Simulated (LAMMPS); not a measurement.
An MD run on a melt made from Ni (fcc), 256 atoms, at 1730 K and 0 GPa, brought to that temperature within a few picoseconds.

Method: MD with a machine-learned potential, pair style snap, file Ni_Zuo_JPCA2020.snap (LAMMPS).

The state found comes out as liquid and the density comes out as 8.157 ± 0.004 g/cm³. The volume per atom is 11.949 ± 0.005 Å³ and the enthalpy per atom is -5.127 ± 0.003 eV. The first peak of g(r) comes out as 2.40 Å, height 3.0, the coordination number comes out as 12.9 (counted to 3.34 Å) and the most common Ni-Ni-Ni angle is in the 3° bin centred on 55.5° (mean of all 96°). The self-diffusion coefficient of Ni (not corrected for cell size; error set to 5 % at least) is (2.8 ± 0.1) × 10^-5 cm²/s and the cost is roughly 50 core-minutes.

Potential: file Ni_Zuo_JPCA2020.snap of the LAMMPS distribution; its header cites Y. Zuo, C. Chen, X, Li, Z. Deng, Y. Chen, J. Behler, G. Csányi, A. V. Shapeev, A. P. Thompson, M. A. Wood, S. P. Ong, "Performance and Cost Assessment of Machine Learning Interatomic Potentials" J. Phys. Chem. A 124, 4, 731-745 (2020).

States go by the mean squared displacement: a species diffuses where it passes 1.5 Å², still rises and gives D over 1e-6 cm²/s; a crystal has left its structure where atoms lie 0.35 Å off their sites on average or a cubic box changes its shape by 3 %.

Uncertainties are statistical and leave out the potential's own error.

```csv
angle (°),"probability per degree, Ni-Ni-Ni"
34.50,0.0000
37.50,0.0001
40.50,0.0012
43.50,0.0041
46.50,0.0081
49.50,0.0117
52.50,0.0146
55.50,0.0158
58.50,0.0148
61.50,0.0130
64.50,0.0110
67.50,0.0089
70.50,0.0075
73.50,0.0065
76.50,0.0061
79.50,0.0060
82.50,0.0062
85.50,0.0067
88.50,0.0072
91.50,0.0079
94.50,0.0086
97.50,0.0093
100.5,0.0101
103.5,0.0105
106.5,0.0108
109.5,0.0105
112.5,0.0104
115.5,0.0096
118.5,0.0091
121.5,0.0084
124.5,0.0076
127.5,0.0070
130.5,0.0065
133.5,0.0061
136.5,0.0058
139.5,0.0054
142.5,0.0052
145.5,0.0051
148.5,0.0048
151.5,0.0044
154.5,0.0042
157.5,0.0038
160.5,0.0032
163.5,0.0029
166.5,0.0023
169.5,0.0018
172.5,0.0014
175.5,0.0008
178.5,0.0003
```
